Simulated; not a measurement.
Data:

```xyz
3
Lattice="4.5209 0.0000 -0.0981 -2.2604 3.9152 0.0491 -0.1292 0.0000 5.9543" Properties=species:S:1:pos:R:3 pbc="T T T"
Te     1.1648     0.0280     1.9866
Te    -0.6664     1.0353     3.9700
Te     1.6329     2.8519    -0.0514
```

No spin polarisation.

The values are results of PBE, no spin-orbit coupling, not measurements. Γ-centred 9×9×6 mesh, Fermi–Dirac width 0.05 eV.

Problem. Predict the pressure and space group.

Solution. The pressure (mean of the normal stresses, compression positive) is 0.15 GPa and the space group is P1 (No. 1).

The cells carry an imposed strain or load. Stability against distortions was not tested. The cell was made from Te (space group P3_121, No. 152; made of chains) by this change: tensor shear ε_xz = −2.17 %. No dispersion term is included, though the crystal is made of layers, chains or molecules, so its spacings can come out too wide.
